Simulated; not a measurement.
Input:

```
InAs
1.0
    0.00000     3.05459     3.05459
    3.05459     0.00000     3.05459
    3.05459     3.05459     0.00000
As In
1 1
Cartesian
  4.58189   4.58189   4.58189
  0.00000   0.00000   0.00000
```

No spin polarisation.

The values are results of DFT with r2SCAN, PAW potentials and a 500 eV plane-wave cutoff, scalar-relativistic without spin-orbit coupling, not measurements. k-mesh 9×9×9 (Γ-centred); smearing 0.05 eV (Fermi–Dirac).

Q: Predict the gap character, band gap and width of the top valence band.

A: 
```json
{
 "gap_character": "direct at Γ",
 "band_gap": "0.08 eV",
 "width_of_the_top_valence_band": "2.80 eV"
}
```

Whether these cells are dynamically stable was not tested. The cell was made from AlAs by this change: Al → In. A zero or small gap of InAs can be the functional's error rather than a property of the material.
